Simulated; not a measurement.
We consider SiO2 (C2/c, No. 15, 18 atoms in the cell; start mp-12787), described by PBE (PAW).

Run with plane-wave cutoff 500 eV, 10×10×6 k mesh (along the axes of the cell as run), Fermi–Dirac smearing 0.05 eV, scalar-relativistic PAW data made under PBE.

Cell (relaxed at this level):

```
CELL_PARAMETERS angstrom
      7.05841    -2.53037     0.00190
      7.05841     2.53037     0.00190
     -5.63083     0.00000     6.96192
ATOMIC_POSITIONS crystal
  Si 0.39644 0.93770 0.65931
  Si 0.60356 0.06230 0.34069
  Si 0.06230 0.60356 0.84069
  Si 0.93770 0.39644 0.15931
  Si 0.98189 0.01811 0.25000
  Si 0.01811 0.98189 0.75000
  O  0.72160 0.13428 0.29610
  O  0.27840 0.86572 0.70390
  O  0.86572 0.27840 0.20390
  O  0.13428 0.72160 0.79610
  O  0.26626 0.92830 0.43367
  O  0.73374 0.07170 0.56633
  O  0.07170 0.73374 0.06633
  O  0.92830 0.26626 0.93367
  O  0.25160 0.31292 0.29691
  O  0.74840 0.68708 0.70309
  O  0.68708 0.74840 0.20309
  O  0.31292 0.25160 0.79691
```

What does this level give for the band gap?


band gap: 5.62 eV (on the SCF k mesh)

Note: the relaxation could not lower the start's symmetry, so the cell can be a saddle point above a distorted one.

The computed numbers hold no vibrational or temperature effects.

A start named mp-… is a Materials Project structure, which need not be a measured phase.

The program is a quantum-chemistry and plane-wave code.
